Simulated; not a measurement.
The starting structures come from a database of crystals and need not be the phases stable at ambient conditions.

## Evanescent states of KSe (P-62m, not sure to be the ambient phase, 12 atoms a cell, 34.9 Å³ an atom) along the normal of (100)

Calculation: PBEsol (plane waves, PAW).

No gap correction and no spin-orbit coupling; mid-gap values are interpolated between computed energies.

Energies count from the valence-band top; κ is the least over a 6×4 mesh across the current.

| E (eV) | κ (1/Å) | where |
|---|---|---|
| 0.03 | 0.113 | Γ |
| 0.07 | 0.189 | Γ |
| 0.12 | 0.238 | Γ |
| 0.17 | 0.273 | Γ |
| 0.23 | 0.289 | off Γ |
| 0.28 | 0.284 | off Γ |
| 0.33 | 0.278 | off Γ |
| 0.38 | 0.268 | off Γ |
| 0.42 | 0.256 | off Γ |
| 0.47 | 0.240 | off Γ |
| 0.53 | 0.218 | off Γ |
| 0.57 | 0.187 | off Γ |
| 0.62 | 0.138 | off Γ |

Problem. How thick must the barrier be to attenuate the transmission by 10^4 when the electrodes' Fermi level lies at 0.62 eV, and what attenuation does that film give at 0.33 eV?

Solution. d = 4 ln 10 / (2 × 0.138) = 33.4 Å. At 0.33 eV it gives 4 × 0.278/0.138 = 8.1 decades.
